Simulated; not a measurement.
(Ge)6/(ZnSe)4 zinc blende (110) superlattice on Ge (the substrate's cell is 0.3 % off cubic on its mesh, so the two in-plane strains differ)

A (110) superlattice of 6 layers of Ge and 4 of ZnSe (Ge in the diamond structure, ZnSe in zinc blende), in-plane lattice that of Ge; the cell holds Ge12Zn4Se4; the substrate's cell, relaxed on its own mesh, departs from cubic by 0.3 %.

Calculation: PBE (plane waves to 420 eV, PAW). No spin–orbit coupling; PBE gaps are too small against experiment. Its k-point mesh 8×6×2, Fermi–Dirac width 0.01 eV.

```
Quantity                                                                                           Value
-----------------------------------------------------------------------  -------------------------------
period                                                                                           20.41 Å
in-plane lattice vector                                                                          4.078 Å
strain of bulk ZnSe held on this lattice, in plane and along the normal  +0.59 and +0.31 %, then -0.29 %
PBE gap of the superlattice over the mesh and listed points off it                         under 0.05 eV
```

```xyz
20
Lattice="4.0776 0.0000 0.0000 0.0000 5.7506 0.0000 0.0000 0.0000 20.4108" Properties=species:S:1:pos:R:3 pbc="T T T"
Ge     0.0000     0.0026     0.1163
Ge     2.0388     1.4233    -0.0544
Ge     2.0388     2.7291     2.0614
Ge     0.0000     4.1674     2.0511
Ge     0.0000    -0.1232     4.0816
Ge     2.0388     1.3156     4.1088
Ge     2.0388     2.7521     6.1479
Ge     0.0000     4.1909     6.1207
Ge     0.0000    -0.1462     8.1681
Ge     2.0388     1.2921     8.1784
Ge     2.0388     2.8779    10.1132
Ge     0.0000     4.2987    10.2839
Zn     0.0000     0.0519    12.2072
Se     2.0388     1.5613    12.2744
Zn     2.0388     3.0725    14.2911
Se     0.0000     4.4890    14.3406
Zn     0.0000     0.1972    16.3493
Se     2.0388     1.6137    16.2998
Zn     2.0388     2.9272    18.4332
Se     0.0000     4.4366    18.3660
```
